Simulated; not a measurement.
An unnamed-code run: FeS2; r2SCAN (unnamed code), no SOC.

Input:

Unnamed-code input:
```yaml
crystal:
  lattice:
    - [5.4028513354, 0, 0]
    - [0, 5.4028513354, 0]
    - [0, 0, 5.4028513354]
  atoms:
    - { symbol: Fe, position: [0, 0, 0] }
    - { symbol: Fe, position: [0.5, 0.5, 0] }
    - { symbol: Fe, position: [0, 0.5, 0.5] }
    - { symbol: Fe, position: [0.5, 0, 0.5] }
    - { symbol: S, position: [0.3850037609, 0.3850037609, 0.3850037609] }
    - { symbol: S, position: [0.8850037609, 0.1149962391, 0.6149962391] }
    - { symbol: S, position: [0.6149962391, 0.8850037609, 0.1149962391] }
    - { symbol: S, position: [0.1149962391, 0.6149962391, 0.8850037609] }
    - { symbol: S, position: [0.6149962391, 0.6149962391, 0.6149962391] }
    - { symbol: S, position: [0.1149962391, 0.8850037609, 0.3850037609] }
    - { symbol: S, position: [0.3850037609, 0.1149962391, 0.8850037609] }
    - { symbol: S, position: [0.8850037609, 0.3850037609, 0.1149962391] }
basis: { ecutwfc: 500, ecutrho_ratio: 4, xc_grid: 4, fft_grid_basis: typed }
kpoints: { mp_grid: { grid: [5, 5, 5] } }
hamiltonian:
  xc: r2scan
  dispersion: none
  pseudopotentials: { kind: paw }
scf: { occupations: { method: fermi_dirac, width: 0.05 }, convergence: { dr2_threshold: 0.0000000012 } }
output: { forces: true, stress: true }
```

Output:

```
WARN dft: RAYON_NUM_THREADS=1 ignored (pool sized by the plan → 1); use --threads N
Pseudopotentials: kind: paw
Pseudopotential: Fe, paw, valence charge 16
Pseudopotential: S, paw, valence charge 6
Functional definition: r2SCAN
Crystal: 12 atoms, lattice volume = 157.714 Å³
Basis set: ecut = 500 eV, 3959 PW (Γ), exchange–correlation on 160×160×160 points (64 copies of the dense FFT grid, shifted against one another)
Bands: 68, of which v1, the nominal top of the filled ones, is band 56 counted from 1 (55 counted from 0)
Symmetry: 24 space group operations
Space group: Pa-3 (ITA 205), of the structure as read, at distance tolerance 5.4e-5 Å
k-points: 11 of 125
PAW frozen core: Fe, regenerated for the run's functional
PAW frozen core: S, regenerated for the run's functional
Initial density: superposition of atomic densities (neutral atoms: chi_scale 0, normalization atom), corrected by the library's trained network
Initial wavefunctions: pseudopotential atomic-orbital guess
Eigensolver: davidson
Functional: x = r2scan, c = r2scan; τ floored in thin density (d = 2e-4 eV/Å³)
SCF iter   1: F=—  HF=-25195.632240 eV  |F-HF|=—  |Δ(HF+E_count)|=         —  Δρ=1.22e-2  dr2=1.46e-1  dr2_τ=3.76e-1  ethr=1.77e-3  ⟨swp⟩=7.3  Hψ=3053  notcnv=0
all-band conjugate gradients solve this SCF's bands
preconditioner: auto → Resta (q_TF=auto, 2.577 Å⁻¹)
SCF iter   2: F=—  HF=-25196.168325 eV  |F-HF|=—  |Δ(HF+E_count)|=   5.36e-1  Δρ=8.68e-3  dr2=5.09e-2  dr2_τ=3.59e-3  ethr=1.30e-4  ⟨swp⟩=2.0  Hψ=1405  notcnv=0  defer=36
SCF iter   3: F=—  HF=-25196.184255 eV  |F-HF|=—  |Δ(HF+E_count)|=   1.59e-2  Δρ=9.77e-3  dr2=1.13e-1  dr2_τ=1.91e-3  ethr=4.54e-5  ⟨swp⟩=2.5  Hψ=1385  notcnv=0  defer=36
SCF iter   4: F=—  HF=-25196.178562 eV  |F-HF|=—  |Δ(HF+E_count)|=   5.69e-3  Δρ=2.33e-3  dr2=7.30e-3  dr2_τ=3.26e-4  ethr=4.54e-5  ⟨swp⟩=2.3  Hψ=1076  notcnv=0  defer=36
SCF iter   5: F=—  HF=-25196.178645 eV  |F-HF|=—  |Δ(HF+E_count)|=   8.23e-5  Δρ=9.08e-4  dr2=1.14e-3  dr2_τ=4.13e-5  ethr=6.52e-6  ⟨swp⟩=1.5  Hψ=812  notcnv=0  defer=36
SCF iter   6: F=—  HF=-25196.178696 eV  |F-HF|=—  |Δ(HF+E_count)|=   5.11e-5  Δρ=1.42e-4  dr2=2.66e-5  dr2_τ=7.95e-7  ethr=1.02e-6  ⟨swp⟩=2.2  Hψ=978  notcnv=0  defer=36
SCF iter   7: F=—  HF=-25196.178717 eV  |F-HF|=—  |Δ(HF+E_count)|=   2.10e-5  Δρ=9.85e-5  dr2=1.35e-5  dr2_τ=1.83e-7  ethr=2.37e-8  ⟨swp⟩=2.5  Hψ=1217  notcnv=0  defer=36
SCF iter   8: F=—  HF=-25196.178717 eV  |F-HF|=—  |Δ(HF+E_count)|=   4.72e-7  Δρ=1.97e-5  dr2=5.29e-7  dr2_τ=1.16e-8  ethr=1.21e-8  ⟨swp⟩=2.0  Hψ=927  notcnv=0  defer=36
SCF iter   9: F=—  HF=-25196.178722 eV  |F-HF|=—  |Δ(HF+E_count)|=   4.77e-6  Δρ=4.14e-6  dr2=1.99e-8  dr2_τ=3.95e-10  ethr=4.72e-10  ⟨swp⟩=2.0  Hψ=794  notcnv=0  defer=36
SCF iter  10: F=-25196.178722 eV  HF=-25196.178722 eV  |F-HF|=2.55e-11  |Δ(HF+E_count)|=  1.71e-10  Δρ=3.32e-7  dr2=1.22e-10  dr2_τ=9.39e-12  ethr=1.07e-12  ⟨swp⟩=3.5  Hψ=3019  notcnv=0
SCF 1 converged in 10 iterations: F = -25196.178722 eV  dr2 = 1.22e-10
SCF converged after 10 iterations
Free energy (F): -25196.178722 eV
Harris-Foulkes:  -25196.178722 eV  (|F-HF|=2.55e-11)
Internal energy: -25196.178706 eV  (E = F + TS)
E sigma→0 (E₀):  -25196.178714 eV
Entropy (-TS):   -0.000016 eV (-0.001 meV/atom)
Fermi energy:    13.158845 eV
--- Per-component energies (eV) ---
  E_band       = -1014.571081
  E_kinetic    = 2294.438361
  E_local      = -11930.689207  (includes V_loc(G=0)·N_el)
  E_nonlocal   = 1094.001851
  E_hartree    = 5098.245668
  E_xc         = -1199.532789
  E_vxc        = -1446.548950  (∫ρ·V_xc dr)
  E_paw        = -10379.377493  (= ΣΔE_a)
  E_vpaw       = -1306.041112  (= ΣTr[D̂ρ^β])
  E_aug_tail   = 0.001066  (compensation charges beyond the density's cutoff)
  E_vtau       = 83.776645  (kinetic-family band-sum trace: ∫τ·v_τ [+ j·A + Jᵃ·Aᵃ] dr)
  E_ewald      = -10171.230129
  E_core_change = -2.036034  (= ΣΔE_core)
  E_smearing   = -0.000016  (= −TS)
  E_closure    = 0.000000  (closes the sum)
  Σ components = -25196.178722   (vs F -25196.178722, Δ=0.00e0)
  [band-id]    e_kinetic+e_local+e_nonlocal+2·e_hartree+e_vxc+e_vpaw+e_augmentation_tail+e_vtau = -1014.570009   (vs E_band -1014.571081, Δ=1.07e-3)
--- Forces (eV/Å), atoms counted from 1 ---
  atom   1  Fe     0.00000000    -0.00000000     0.00000000
  atom   2  Fe     0.00000000    -0.00000000    -0.00000000
  atom   3  Fe     0.00000000    -0.00000000     0.00000000
  atom   4  Fe     0.00000000    -0.00000000     0.00000000
  atom   5  S     -0.00095860    -0.00095860    -0.00095860
  atom   6  S     -0.00095860     0.00095860     0.00095860
  atom   7  S      0.00095860    -0.00095860     0.00095860
  atom   8  S      0.00095860     0.00095860    -0.00095860
  atom   9  S      0.00095860     0.00095860     0.00095860
  atom  10  S      0.00095860    -0.00095860    -0.00095860
  atom  11  S     -0.00095860     0.00095860    -0.00095860
  atom  12  S     -0.00095860    -0.00095860     0.00095860
  max |Σ_I F_I| component: 3.36e-18 eV/Å
--- Stress (GPa, compression-positive) ---
        0.005975       0.000000       0.000000
        0.000000       0.005975       0.000000
        0.000000       0.000000       0.005975
  P = ⅓ Tr σ = 0.0060 GPa (0.060 kbar)
  The stress holds the Pulay correction. Without it, at fixed plane waves, as pw.x and ABINIT print it: P = -0.0782 GPa
  The stress includes an estimate of the error left by incomplete SCF convergence (largest component -0.0001 GPa).
--- Band table ---
  band table: none
```

Whether these cells are dynamically stable was not tested. Seeded moments were not kept for the base. The final runs are not spin-polarised. The cell is FeS2 (space group Pa-3, No. 205; non-magnetic).
